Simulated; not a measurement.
Carrier doping in SnTe

Base system: SnTe in the rock salt structure (space group Fm-3m, No. 225; a = 6.370 Å).

Carriers are added at fixed cell with a uniform background; the Fermi–Dirac width is that of 300 K.

Computed with r2SCAN, no SOC.

Notes on the quantities. Fermi level from band edge: Fermi level relative to the doped band's edge (positive inside the band; to 0.05 eV).

```csv
variant,Fermi level from band edge,gap between the host's bands
undoped,–,0.13 eV
electrons 1.0×10^21 cm⁻³,+0.25 eV,0.12 eV
electrons 3.0×10^21 cm⁻³,+0.40 eV,0.09 eV
holes 1.0×10^21 cm⁻³,+0.60 eV,0.14 eV
holes 3.0×10^21 cm⁻³,+0.80 eV,0.16 eV
```

Charged cell with a jellium background: band edges are those of the host's band count, energies are not comparable with the neutral cell, and many-body gap narrowing is missing. Spin-orbit coupling, missing from the scalar runs, can matter with Te. Stability against distortions was not tested. SnTe is a narrow-gap semiconductor in reality too, but the size of so small a gap depends on the functional and on spin-orbit coupling.
